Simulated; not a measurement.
**Zn: shear stress against shear**

Zn (hcp, P6_3/mmc, 15.202 Å³/atom at rest, c along z) under an engineering shear γ in the xz plane. PBE in a plane-wave DFT program (PAW, default set), 420 eV, 25×25×11 Γ-centred mesh, Fermi-Dirac smearing 0.10 eV; ions are relaxed within the symmetry of each cell. Stress is positive for a compressed cell.

Here s stands for strain and y for shear stress.

| strain (%) | shear stress (GPa) |
|---|---|
| 0.00 | 0.00 |
| 0.58 | -0.21 |
| 1.14 | -0.40 |
| 1.72 | -0.60 |
| 4.00 | ? |

Fit y against s with a straight line, and predict the withheld value at s = 4.00.

Means: s 0.86000, y -0.302. About the means, the sum of products is -0.56920 and the sum of squares of s is 1.6360; the slope is their ratio. Least squares gives y = -0.003 - 0.3479·s. Residuals (row less fit): 0.003, -0.005, 0.000, 0.001; standard error 0.004 (degrees of freedom: 2). The slope gives the elastic constant C44 = 35 ± 0.3 GPa. At the withheld row, y = -0.003 - 0.3479 × 4.00 = -1.395 GPa. The calculation gives -1.25 GPa, 0.145 GPa above the prediction (11.6 % of the range of y in the table). The row lies outside the fitted rows, so this is an extrapolation. The fitted rows scatter only by rounding.

One order more, fitted to all 8 runs of the series, follows each within 0.01, so the miss is the next term of a smooth law. In a metal these values are sensitive to mesh and smearing; energies are taken to zero smearing, stresses follow the free energy. Rows are the converged runs of the series near zero and its far end; series whose fitted rows scatter by over a few per cent of the range, as at a crossing or softening among them, aren't shown in this form. Most that stay on the fit to the last digits aren't either.
